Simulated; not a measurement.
# Te under a change: biaxial strain −2.35 %, plane normal [001], relaxed out of plane

Consider Te (space group P3_121, No. 152; a = 4.624 Å, c = 5.903 Å; made of chains). Axes: x lies along a and z along c of the hexagonal cell.

Perturbation: biaxial strain −2.35 %, plane normal [001], relaxed out of plane (Cartesian); in-plane vectors clamped, the third vector and the atoms free.

Method: r2SCAN (plane waves to 500 eV, PAW, no spin-orbit coupling). Γ-centred 8×8×6 mesh, Fermi–Dirac width 0.05 eV.

The space group stays P3_121 (No. 152) and the shortest interatomic distance rises by 0.0146 Å to 2.841 Å. The band gap drops by 0.19 eV to 0.36 eV and stays indirect: before and after, the valence-band top lies on the line L–H, close to H, and the conduction-band bottom at H. The smallest direct gap shrinks by 0.22 eV, from 0.60 eV to 0.38 eV and the width of the top valence band rises by 0.25 eV (2.25 eV → 2.50 eV). The electron mass becomes 0.076 mₑ out of plane, 0.072 mₑ in plane (at H) (base: 0.089 mₑ along c, 0.11 mₑ across (at H)) and the out-of-plane strain comes out as +1.36 %. The ratio −ε⊥/ε∥ amounts to 0.58 and the mean in-plane stress (compression positive) comes out as +0.4 GPa.

Spin-orbit coupling, missing from the scalar runs, can matter with Te. Masses are band curvatures over ±0.01 Å⁻¹ around the edge. Stability against distortions was not tested. No dispersion term is included, though the crystal is made of layers, chains or molecules, so its spacings can come out too wide.

The program is a quantum-chemistry and plane-wave code.
